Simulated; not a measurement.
A bare TaN wire along [100], square section, 18 atoms a period, stretched and compressed along its axis from its relaxed period of 4.119 Å, atoms relaxed at each length.

Level of theory: PBE (plane waves to 420 eV, PAW). Mesh 1×1×14. No spin polarisation, so a magnetic state wasn't tested. One-dimensional cell, images about 11 Å apart. An idealised model, cut from the bulk lattice. Only distortions within the start's symmetry and period were free. Values not marked SOC lack spin–orbit coupling. Buckling under compression is shut out by symmetry and the short period. Energies are free energies at a Fermi–Dirac width of 0.05 eV, from the unstrained cell.

```csv
strain (%),energy (meV a period),axial force (nN)
-3.0,(withheld),(withheld)
-1.5,+120,-6.34
0.0,0,0.00
+1.5,+111,+5.61
+3.0,+420,+10.20
+6.0,(withheld),(withheld)
```

**Question.** Complete the blanks.

**Answer.** 
- +6.0, energy (meV a period): +1493
- +6.0, axial force (nN): +17.24
- -3.0, energy (meV a period): +499
- -3.0, axial force (nN): -13.43
